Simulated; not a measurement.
B on the Si site + Fe interstitial in silicon (the name describes the start): one set of geometries, relaxed with PBE, evaluated (PAW, plane waves to 420 eV, 500 eV under r2SCAN) with PBE, r2SCAN.

Cell and caveats: 216-site cell; 2×2×2 shifted k-points; start: the Si site; void 2.37 Å away; charged states image-corrected; no Hubbard U; not converged in cell size; relaxed from one start, so a lower configuration may exist.

```csv
quantity,PBE,r2SCAN
host gap (eV),0.61,…
ε(0/−1) above the VBM (eV),0.47,not settled
"neutral formation energy against alpha boron, bcc Fe, ferromagnetic, silicon (eV)",1.60,…
largest moment on one atom at charge 0 (μB),2.08,…
```

**Question.** Given the lower rungs, what does r2SCAN give?

**Answer.** 
- host gap (eV), r2SCAN: 0.79
- neutral formation energy against alpha boron, bcc Fe, ferromagnetic, silicon (eV), r2SCAN: 1.81
- largest moment on one atom at charge 0 (μB), r2SCAN: 2.37

The program is a quantum-chemistry and plane-wave code.
